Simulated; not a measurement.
# Al2Au: response to strain

The parent structure is Al$_{2}$Au (space group Fm-3m, No. 225; a = 6.061 Å; relaxed with 0.1 eV smearing). Axes: x, y, z lie along the cube axes.

Strains are applied to the cell and any free atomic positions relax.

Level of theory: PBE, PAW, 420 eV (without spin-orbit coupling).

Notes on the quantities. energy relative to the base: free energy F.

```tsv
variant	energy relative to the base	largest internal atomic displacement	shortest interatomic distance
base	0 meV/atom	–	2.625 Å
tensor shear ε_xy = +1.14 %	+1.5 meV/atom	0.022 Å	2.617 Å
tensor shear ε_xy = +0.29 %	+0.1 meV/atom	–	2.622 Å
tensor shear ε_xy = +0.57 %	+0.4 meV/atom	0.011 Å	2.621 Å
tensor shear ε_xy = +2.00 %	+4.6 meV/atom	0.038 Å	2.612 Å
tensor shear ε_xy = +0.86 %	+0.9 meV/atom	0.016 Å	2.619 Å
tensor shear ε_xy = +1.71 %	+3.4 meV/atom	0.032 Å	2.614 Å
tensor shear ε_xy = +1.43 %	+2.4 meV/atom	0.027 Å	2.615 Å
```

Whether these cells are dynamically stable was not tested.
